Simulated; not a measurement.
Structures of equal composition on the (000-1) surface of 4H silicon carbide (C plane on top): (√3x√3)R30° Pb adatom at H3; (√3x√3)R30° Pb adatom at T4. The slabs share one bottom face, and each structure is named by its start. These are constructed structures in small cells; real faces may alloy, dewet or reconstruct in larger ones, and not all known structures of the face are among them. Slabs of about 11 Å, Fermi-Dirac smearing of 0.025 eV. Bottom of the slabs: H caps. Relaxed from the named starts with such symmetry as they have, on meshes of like density; energies extrapolated to zero smearing; spin only where a row says so; no spin-orbit coupling, no U. Brackets mark spin-polarised runs, whose order is one that fits the cell. Where a second, spin-polarised start was run, the lower counts.

The numbers are results of PBE (plane waves to 420 eV, PAW), not measurements.

**Question.** Put the candidates in order of energy per 1x1 cell, lowest first, for PBE.

**Answer.** (√3x√3)R30° Pb adatom at H3 (0.000 eV [spin, 0.8 μB a cell], no gap on the mesh), (√3x√3)R30° Pb adatom at T4 (0.034 eV [spin start, no net moment], no gap on the mesh)
